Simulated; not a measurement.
## What uniaxial strain ε_zz = +1.50 % does to KI

The reference is KI in the rock salt structure (space group Fm-3m, No. 225; a = 7.1824 Å). Axes: x, y, z lie along the cube axes.

Modification: the cell is stretched by 1.50 % along z with no lateral relaxation; the atoms relax in the strained cell.

All numbers come from PBE (PAW, scalar-relativistic without spin-orbit coupling). Settings: 8×8×8 k-points, 0.05 eV Fermi–Dirac smearing.

- Volume per atom = 47.01 Å³ (base 46.32 Å³)
- Space group = I4/mmm (No. 139) (base Fm-3m (No. 225))
- Energy relative to the base (free energy F) = +0.7 meV/atom
- Pressure (mean of the normal stresses, compression positive) = -1.5 kbar (base 0.0 kbar)
- Band gap = 3.82 eV (base 3.86 eV)
- Gap character = direct at Γ (base direct at Γ)
- Electron mass = 0.34 mₑ (at Γ) (base 0.34 mₑ (at Γ))
- Valley order (the lowest conduction-band minima on the path, energy above the VBM, named in the base's zone) = Γ 3.82 eV; X along [100] 5.03 eV; X along [001] 5.04 eV (base Γ 3.86 eV; X along ⟨100⟩ 5.02 eV)
- Stress (xx, yy, zz, yz, xz, xy; compression positive) = (-0.06, -0.06, -0.32, 0.00, 0.00, 0.00) GPa

Spin-orbit coupling, missing from the scalar runs, can matter with I. Effective masses come from finite differences of ±0.01 Å⁻¹. Whether these cells are dynamically stable was not tested. Labels are those of the standard path for the cell's own space group.
